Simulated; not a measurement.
Defect: interstitial Na in CaS (Fm-3m), charge state +1. The step: Na hops directly between two adjacent tetrahedral voids while its neighbours relax around it; it moves 2.85 Å along (0.50, 0.00, 0.00) of the unit cell; the moving atom starts with neighbours 4 Ca at 2.79; 4 S at 2.51 Å and ends with 4 Ca at 2.79; 4 S at 2.51 Å. DFT values are from the program (plane-wave PAW, 420 eV unless said) in a cell of 64 host sites, spin-restricted, static, with no finite-size correction. The charge state is imposed; whether it is stable for some Fermi level was not computed. Sites that were not tried may lie lower. For the PBE band: the saddle point's order was not checked, and it lies on a symmetry element of the cell, where a band can be held.

```json
[
 {"Level": "CHGNet universal potential (has no charge state), its own band", "Forward barrier (eV)": "0.81", "Cost of the band or of the saddle's single point": "-"},
 {"Level": "PBE, the Γ point alone, band relaxed", "Forward barrier (eV)": "1.09", "Cost of the band or of the saddle's single point": "very roughly 11 core-minutes"},
 {"Level": "PBE, a 2×2×2 k-point mesh shifted by half a step, same geometries", "Forward barrier (eV)": "1.15", "Cost of the band or of the saddle's single point": "about 5 core-minutes (a rough figure)"},
 {"Level": "r2SCAN at 500 eV, the Γ point alone, same geometries", "Forward barrier (eV)": "(withheld)", "Cost of the band or of the saddle's single point": "around 110 core-seconds (rough)"},
 {"Level": "HSE06, Γ point alone, same geometries", "Forward barrier (eV)": "1.18", "Cost of the band or of the saddle's single point": "around 13 core-minutes (rough)"}
]
```

Problem. Complete the blanks.

Solution. 
- r2SCAN at 500 eV, the Γ point alone, same geometries, Forward barrier (eV): 1.21

The program is a quantum-chemistry and plane-wave code.
